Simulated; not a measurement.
# KZnF3: stress against strain

KZnF3 (cubic perovskite, Pm-3m, 14.063 Å³/atom at rest, cube axes along x, y and z) under a strain ε along a cube axis (axis z), the other axes held. PBE in a plane-wave DFT program (PAW, default set), 420 eV, 8×8×8 Γ-centred mesh, Fermi-Dirac smearing 0.05 eV; ions are relaxed within the symmetry of each cell. Stress is positive for a compressed cell.

Here s stands for strain and y for stress zz.

```
strain (%)  stress zz (GPa)
----------  ---------------
-3.00                     ?
-1.20                  1.49
-0.60                  0.72
0.00                   0.01
0.60                  -0.66
1.20                  -1.29
```

The 5 complete rows are fitted with a straight line, y against s. Means: s 0, y 0.054. About the means, the sum of products is -4.1640 and the sum of squares of s is 3.6000; the slope is their ratio. Least squares gives y = 0.054 - 1.1567·s. Residuals (row less fit): 0.048, -0.028, -0.044, -0.020, 0.044; standard error 0.050 (degrees of freedom: 3). The slope gives the elastic constant C11 = 116 ± 3 GPa.

**Question.** What does the fit predict for y at s = -3.00, and how far is the calculated value from it?

**Answer.** y = 0.054 - 1.1567 × (-3.0) = 3.524 GPa. The calculation gives 4.10 GPa, 0.576 GPa above the prediction (10.7 % of the range of y in the table). The row lies outside the fitted rows, so this is an extrapolation. From the scatter of the fitted rows alone, a prediction at this place has a standard error of 0.095 GPa, so the miss is 6.1 times that.

One order more, fitted to all 11 runs of the series, follows each within 0.02, so the miss is the next term of a smooth law. The primitive cell can neither tilt nor turn polar against its symmetry, as such crystals can under strain. Rows are the converged runs of the series near zero and its far end; series whose fitted rows scatter by over a few per cent of the range, as at a crossing or softening among them, aren't shown in this form. Most that stay on the fit to the last digits aren't either.
